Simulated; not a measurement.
Step 7 of the relaxation of Ni on the C site in graphene, charge 0: positions (Å) and forces (eV/Å). Level of theory: PBE, PAW (plane waves to 420 eV). 3×3×1 Γ-centred k-points, no spin polarisation. The relaxation began from host sites, with small random moves.

```
72
Lattice="14.7989 0.0000 0.0000 -7.3995 12.8162 0.0000 0.0000 0.0000 20.0000" Properties=species:S:1:pos:R:3:forces:R:3 pbc="T T T"
Ni     0.0470     1.3758     8.9463    0.0030    0.0249    0.3398
C      1.3303     0.6568     9.9949   -0.4034    0.2658   -0.4054
C     -1.2551     3.5761     9.9206    0.0352    0.1273   -0.0533
C     -0.0047     2.9646     9.7828    0.1130   -0.3834   -0.1781
C     -2.4789     5.7052    10.0009    0.0124    0.0002    0.0350
C     -1.2444     5.0040     9.9789   -0.0034   -0.0886   -0.0053
C     -3.7051     7.8319    10.0357    0.0032    0.0151    0.0146
C     -2.4723     7.1253    10.0187    0.0112   -0.0082   -0.0035
C     -4.9327     9.9564    10.0796   -0.0156    0.0058    0.0169
C     -3.6999     9.2526    10.0586    0.0043   -0.0016    0.0302
C     -6.1635    12.0807    10.0597    0.1276   -0.0052    0.0548
C     -4.9216    11.3746    10.1032   -0.0696    0.1028   -0.0237
C      2.4917     1.4339    10.0574   -0.1044   -0.1063    0.1091
C      3.7210     0.7098    10.1032   -0.1152    0.0012   -0.0414
C      1.2459     3.5800     9.9444   -0.0486   -0.0116    0.0899
C      2.4788     2.8626    10.0342   -0.0038   -0.0124   -0.1795
C     -0.0049     5.7051     9.9804    0.0086    0.0495    0.0572
C      1.2361     5.0054     9.9913   -0.0594   -0.0521   -0.0763
C     -1.2385     7.8353    10.0152    0.0030   -0.0005    0.0051
C     -0.0050     7.1271     9.9993   -0.0116   -0.0003    0.0200
C     -2.4682     9.9674    10.0556   -0.0105   -0.0129    0.0085
C     -1.2370     9.2572    10.0309    0.0025    0.0037   -0.0076
C     -3.6957    12.1011    10.1080    0.0253   -0.0276   -0.0804
C     -2.4643    11.3893    10.0735    0.0005    0.0088    0.0788
C      4.9431     1.4282    10.0772   -0.0084    0.0213    0.0308
C      6.1679     0.7117    10.0556    0.0013    0.0007    0.0348
C      3.7016     3.5668    10.0414    0.0141    0.0290    0.0467
C      4.9360     2.8525    10.0563    0.0173   -0.0133    0.0075
C      2.4693     5.7063    10.0073    0.0316    0.0067    0.0592
C      3.7007     4.9921    10.0170    0.0060    0.0051    0.0312
C      1.2281     7.8358    10.0044    0.0060   -0.0015   -0.0151
C      2.4624     7.1265    10.0053   -0.0046   -0.0102    0.0134
C     -0.0052     9.9688    10.0216   -0.0044    0.0041   -0.0058
C      1.2266     9.2573    10.0067    0.0112    0.0043    0.0131
C     -1.2350    12.1037    10.0544   -0.0009    0.0070   -0.0025
C     -0.0050    11.3915    10.0286    0.0035    0.0024   -0.0090
C      7.3947     1.4270    10.0320    0.0069   -0.0092    0.0109
C      8.6223     0.7119    10.0122    0.0031    0.0022    0.0054
C      6.1634     3.5643    10.0374    0.0087    0.0012    0.0142
C      7.3943     2.8503    10.0309    0.0090    0.0088   -0.0162
C      4.9314     5.6995    10.0184   -0.0061   -0.0032   -0.0033
C      6.1634     4.9876    10.0260    0.0033    0.0039   -0.0011
C      3.6951     7.8328    10.0068   -0.0007    0.0035   -0.0037
C      4.9281     7.1220    10.0123    0.0131   -0.0030    0.0012
C      2.4583     9.9674     9.9996   -0.0062   -0.0046   -0.0041
C      3.6897     9.2534    10.0018    0.0124    0.0036    0.0012
C      1.2252    12.1041    10.0098    0.0021   -0.0013    0.0013
C      2.4546    11.3896     9.9930    0.0067    0.0166    0.0162
C      9.8477     1.4282     9.9962    0.0198   -0.0144    0.0355
C     11.0709     0.7085     9.9800    0.0585    0.0844    0.0009
C      8.6252     3.5644    10.0158   -0.0011   -0.0121    0.0068
C      9.8530     2.8521     9.9981    0.0019    0.0045    0.0345
C      7.3946     5.6983    10.0243   -0.0106   -0.0049   -0.0018
C      8.6255     4.9873    10.0202    0.0086   -0.0005   -0.0024
C      6.1618     7.8310    10.0180   -0.0005   -0.0173   -0.0041
C      7.3945     7.1196    10.0260   -0.0042    0.0119    0.0089
C      4.9228     9.9572    10.0024    0.0328    0.0165    0.0654
C      6.1588     9.2500    10.0156   -0.0189    0.0046    0.0245
C      3.6860    12.1014     9.9767   -0.0166   -0.0603    0.0804
C      4.9132    11.3763     9.9895   -0.0247    0.0292   -0.0437
C     12.3001     1.4339     9.9355   -0.0231   -0.0714   -0.0548
C     13.4530     0.6542     9.8247    0.5188    0.2013   -0.2505
C     11.0876     3.5661     9.9870   -0.0152    0.0082   -0.0357
C     12.3104     2.8612     9.9430   -0.0638   -0.0426    0.0726
C      9.8577     5.6989    10.0179    0.0005    0.0068   -0.0047
C     11.0882     4.9916    10.0007    0.0031   -0.0158    0.0195
C      8.6272     7.8314    10.0392   -0.0047   -0.0241   -0.0019
C      9.8607     7.1219    10.0322   -0.0084   -0.0135    0.0073
C      7.3937     9.9627    10.0403    0.0058   -0.0154    0.0247
C      8.6297     9.2500    10.0575    0.0059    0.0100    0.0039
C      6.1522    12.0815     9.9592   -0.0383   -0.0491    0.0510
C      7.3935    11.3741    10.0319   -0.0551   -0.0042   -0.0698
```

The cell's energy here lies 0.095 eV above the relaxed end, reached after 12 steps.
